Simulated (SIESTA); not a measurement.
SIESTA 5.4.2, DFT, PBE, numerical atomic orbitals DZP, PseudoDojo PBE standard norm-conserving (rewritten from UPF to PSML): Pd, long cell, atoms displaced (from the phase in space group 225, mp-2) (Pd9), 9 atoms. Basis and mesh were picked for this test and aren't claimed converged.

```json
{
  "cell": "2.77, 2.77, 24.93 Å; 60, 60, 60°",
  "distance_to_the_nearest_atom": "2.70 to 2.77 Å",
  "task": "scf",
  "k mesh": "8×8×1",
  "PAO.BasisSize": "DZP",
  "PAO.EnergyShift": "0.01 Ry",
  "MeshCutoff": "300 Ry",
  "ElectronicTemperature": "1000 K",
  "MaxSCFIterations": "200",
  "SCF.Mixer.Method": "Pulay",
  "SCF.DM.Tolerance": "0.0001",
  "Diag.ParallelOverK": "true",
  "SolutionMethod": "diagon (default)",
  "Diag.Algorithm": "Divide-and-Conquer (default)",
  "SCF.H.Tolerance": "0.001 eV (default)",
  "SCF.Mixer.Variant": "stable (default)",
  "k-points": "37",
  "basis_orbitals": "171",
  "electrons": "162",
  "real_space_mesh": "24×24×216"
}
```

Settings of this run: SCF.Mixer.Weight = 0.1, SCF.Mixer.History = 3, SCF.Mix = Hamiltonian, SCF.Mixer.Restart = 0; 2 ranks.

```tsv
iteration	FreeEng (eV)	dDmax	dHmax (eV)
1	-33170.949836	0.475752	4.405378
2	-33132.090342	0.134770	52.417588
3	-33171.681874	0.091297	4.273258
4	-33171.734055	0.032457	5.841660
5	-33168.880336	0.042367	16.100811
6	-33170.618016	0.036300	12.407928
7	-33167.017438	0.067036	18.563123
8	-33149.500195	0.153069	38.515765
9	-33132.061874	0.130502	51.778906
10	-32821.791146	0.353817	4.818276
11	-33119.482200	0.281852	43.951986
12	-32610.141216	0.547169	2.274563
13	-32720.328915	0.563802	8.505026
14	-32731.660462	0.494659	2.335106
…	…	…	…
101	-31867.268656	0.874334	8.844695
102	-31647.349456	0.727684	0.525973
103	-31790.427133	0.852818	6.326189
104	-31598.311756	0.688376	6.904122
105	-31864.567224	0.814550	0.761561
106	-31220.815928	0.805208	5.818683
107	-32104.526772	0.898862	0.983853
108	-31627.950552	0.768021	4.311186
…	…	…	…
193	-32078.455237	0.908491	1.260279
194	-31846.787682	0.690888	7.650472
195	-31601.886508	0.861700	4.515885
196	-31543.077065	0.763589	1.740894
197	-31872.893403	0.876004	8.596655
198	-31804.221648	0.632511	9.633015
199	-31628.460760	0.802329	2.041933
200	-31209.120726	0.820300	6.386827
```

It was not converged within MaxSCFIterations = 200.

Problem. Which change of settings makes this cycle converge?

Solution. Several could match; the one computed here: SCF.Mixer.History = 6 (30 SCF iterations), all else kept. Counts are of single runs.
